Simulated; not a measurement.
# Several settings converged on a (001) slab of CsPbCl3 (cut from a parent of space group no. 221; 10 atoms in the cell)

```yaml
crystal:
  lattice:
    - [5.63805, 0.00000, 0.00000]
    - [0.00000, 5.63805, 0.00000]
    - [0.00000, 0.00000, 22.45699]
  atoms:
    - { symbol: Cs, position: [0.00000, 0.00000, 0.43723] }
    - { symbol: Pb, position: [0.50000, 0.50000, 0.31171] }
    - { symbol: Cl, position: [0.50000, 0.00000, 0.31171] }
    - { symbol: Cl, position: [0.00000, 0.50000, 0.31171] }
    - { symbol: Cl, position: [0.50000, 0.50000, 0.43723] }
    - { symbol: Cs, position: [0.00000, 0.00000, 0.68829] }
    - { symbol: Pb, position: [0.50000, 0.50000, 0.56276] }
    - { symbol: Cl, position: [0.50000, 0.00000, 0.56276] }
    - { symbol: Cl, position: [0.00000, 0.50000, 0.56276] }
    - { symbol: Cl, position: [0.50000, 0.50000, 0.68829] }
```

Base method: PBE (plane waves, PAW).

Base settings: basis.ecutwfc = 420 eV; kpoints.mp_grid.grid = 3 3 1; hamiltonian.xc = pbe; hamiltonian.pseudopotentials = {kind: paw} (the program's default PAW files); scf.occupations.method = fermi_dirac; scf.occupations.width = 0.05 eV.

The count of work is k-points × plane waves × bands × iterations; it is no time. Core times come from one kind of shared machine, to one figure; runs under 30 s give none.

**The vacuum with a dipole correction**

In this ladder: efield.axis = 3; efield.dipole_correction = true.

The mesh stays at the base's, so the ladder's end is converged at best in this setting alone.

Only quantities that move along the ladder and can be compared are tabulated.

```csv
vacuum between outermost atoms (Å),free energy less the last step's (meV/atom),largest difference of a force vector from the last step's (eV/Å),gap on the mesh (eV),count of work / last
6.0,-1.63,0.018,3.430,0.51
8.0,-0.16,0.002,3.502,0.50
10.0,-0.02,0.000,3.516,0.65
14.0,0.00,0.000,3.485,0.68
20.0,0.00,0.000,3.478,1.0
```

Smallest vacuum between outermost atoms (Å) that holds the free energy within 1 meV/atom of the last step, with all finer ones: 8.0; the step before is off by 1.6 meV/atom.

Smallest vacuum between outermost atoms (Å) that holds the forces within 0.005 eV/Å of the last step, with all finer ones: 8.0; the step before is off by 0.018 eV/Å.

Smallest vacuum between outermost atoms (Å) that holds the gap on the mesh within 0.02 eV of the last step, with all finer ones: 14.0; the step before is off by 0.038 eV.

**The plane-wave cutoff**

The mesh stays at the base's, so the ladder's end is converged at best in this setting alone.

Only quantities that move along the ladder and can be compared are tabulated.

| basis.ecutwfc | free energy less the last step's (meV/atom) | largest difference of a force vector from the last step's (eV/Å) | gap on the mesh (eV) | count of work / last |
|---|---|---|---|---|
| 210 eV | 882.47 | 0.123 | 3.572 | 0.14 |
| 250 eV | 162.24 | 0.014 | 3.471 | 0.16 |
| 295 eV | 19.27 | 0.004 | 3.439 | 0.21 |
| 355 eV | 1.07 | 0.000 | 3.434 | 0.28 |
| 420 eV | 0.26 | 0.000 | 3.434 | 0.35 |
| 505 eV | 0.08 | 0.000 | 3.434 | 0.47 |
| 630 eV | 0.02 | 0.000 | 3.434 | 0.65 |
| 840 eV | 0.00 | 0.000 | 3.434 | 1.0 |

Coarsest basis.ecutwfc that holds the forces within 0.005 eV/Å of the last step, with all finer ones: 295 eV, at 0.21 of the last step's count of work; the step before is off by 0.014 eV/Å.

Coarsest basis.ecutwfc that holds the free energy within 0.5 meV/atom of the last step, with all finer ones: 420 eV, at 0.35 of the last step's count of work; the step before is off by 1.1 meV/atom.

Coarsest basis.ecutwfc that holds the gap on the mesh within 0.02 eV of the last step, with all finer ones: 295 eV, at 0.21 of the last step's count of work; the step before is off by 0.037 eV.

**The depth of the relaxed slab**

On a (001) slab of CsPbCl3 (cut from a parent of space group no. 221; 5 atoms in the cell), and deeper slabs.

In this ladder: relax = atoms; relax.f_tol = 0.02 eV/Å.

Surface energy = (E_slab − N e_bulk)/2A, with e_bulk from the bulk crystal on its finest mesh (84 k-points); any mismatch per atom between slab and bulk, whose meshes differ, grows with N. From 15 atoms on, the value falls by nearly the same amount with each added layer. That is the mark of a mismatch per atom, not of a surface that converges, so no row gives a usable surface energy. The rows do not tell whether it comes from the meshes or from the slabs' relaxation, which can release strain across the layers that the bulk cell keeps.

The mesh stays at the base's, so the ladder's end is converged at best in this setting alone.

Only quantities that move along the ladder and can be compared are tabulated.

| atoms | surface energy (J/m²) | gap on the mesh (eV) | relaxation steps | core time / last (rough) |
|---|---|---|---|---|
| 5 | 0.060 | 4.257 | 6 | – |
| 15 | 0.044 | 3.415 | 6 | 0.3 |
| 20 | 0.027 | 3.245 | 7 | 0.7 |
| 25 | 0.008 | 3.173 | 7 | 1 |

Smallest size that holds the surface energy within 0.02 J/m²: not settled: the last two steps still differ by 0.018 J/m², over half the tolerance, so the ladder does not show it.

Smallest size that holds the gap on the mesh within 0.1 eV: not settled: the last two steps still differ by 0.072 eV, over half the tolerance, so the ladder does not show it.

On the base run: the starting cell has typed, rounded lattice constants, without a prior relaxation at this level. The slab is cut from that crystal, and its faces are unrelaxed. Its lattice was rescaled by up to half a per cent. Spin-orbit coupling is off. Spin polarisation is off, though cut faces can carry moments; a gap of a slab can lie between surface states. Another mesh or the band path of this cell gives a smaller gap, so this value is not converged in the mesh.

Keys are those of the program.
